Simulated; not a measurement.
Worked sum: formation energy of Nb_i in Nb (bcc, Im-3m)

Subject: the formation energy of Nb_i in Nb (bcc, Im-3m). Reaction: 17 Nb (bcc) → cell A.

A: a supercell of 16 sites of Nb (bcc, Im-3m) with Nb off the lattice sites (9 Nb at 2.29–3.04 Å); spin state with PBE: run without spin.

Setting: static, neutral cells (PAW) whose structures rest at the PBE level. The program runs with its PAW set soft_1. Other levels take these structures. The lattices are those relaxed with PBE, so at other levels the solids can be strained. A dispersion term (D3(BJ), or D4 for r2SCAN) was computed beside these levels and is taken off wherever the name lacks it. The cell is small for its defects, so this is an ordered compound on the host's lattice rather than an isolated defect. Cell A has symmetry Cmmm and got no random move, so less symmetric positions, which may lie lower, weren't tried.

Total energies of the cells in eV, at zero smearing width. They compare only within one column; the weights balance every element.

| cell | atoms | weight | r2SCAN |
|---|---|---|---|
| A: Nb:Nb_i | 17 | +1 | -77575.96792 |
| Nb (bcc) | 16 | −17/16 | -73018.49453 |

r2SCAN: (-77575.96792) − 17/16 × (-73018.49453) = 6.183 eV.
